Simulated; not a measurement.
# Relaxation of the atoms of NaNbO3 (P4/mbm, 10 atoms in the cell) at several settings

```
NaNbO3
1.0
    5.56896     0.00000     0.00000
    0.00000     5.56896     0.00000
    0.00000     0.00000     3.94408
Nb Na O
2 2 6
Direct
  0.00000   0.00000   0.00000
  0.50000   0.50000   0.00000
  0.00000   0.50000   0.50000
  0.50000   0.00000   0.50000
  0.00000   0.00000   0.50000
  0.50000   0.50000   0.50000
  0.27190   0.22810   0.00000
  0.77190   0.27190   0.00000
  0.72810   0.77190   0.00000
  0.22810   0.72810   0.00000
```

Base: LDA (PW92), default PAW files made with PBE. Its settings: kpoints.mp_grid.grid = 4 4 6; hamiltonian.xc = lda; hamiltonian.pseudopotentials = {kind: paw} (the program's default PAW files); scf.occupations.method = fermi_dirac; scf.occupations.width = 0.05 eV. Starting volume 12.23 Å³ per atom.

Each line gives the change from the base single point and the result:

- relax: default → atoms (symmetry held at P4/mbm): pressure -7.33 GPa; relaxation steps 5; free energy against the base single point -3.2 meV/atom.
- atoms moved at random; scf.convergence.dr2_threshold: default (1e-07 eV) → 0.001 eV; relax: default → atoms; relax.f_tol: default → 0.03 eV/Å: pressure -6.34 GPa; largest force (vector length) 0.008 eV/Å; relaxation steps 12; free energy against the base single point -13.5 meV/atom.
- atoms moved at random; relax: default → atoms; relax.f_tol: default → 0.03 eV/Å: pressure -6.34 GPa; largest force (vector length) 0.006 eV/Å; relaxation steps 13; free energy against the base single point -13.5 meV/atom.

The starting cell comes from a database of published, mostly measured structures (it also holds non-ambient and calculated ones), without a prior relaxation at this level. It is the high-temperature phase, measured at 888 K. The runs with atoms moved at random start without symmetry (P1) and reach a distorted structure of lower energy, which the relaxation held at P4/mbm can't reach. The program's pressure includes its estimate of the finite-basis (Pulay) stress.

Keys are those of the program.
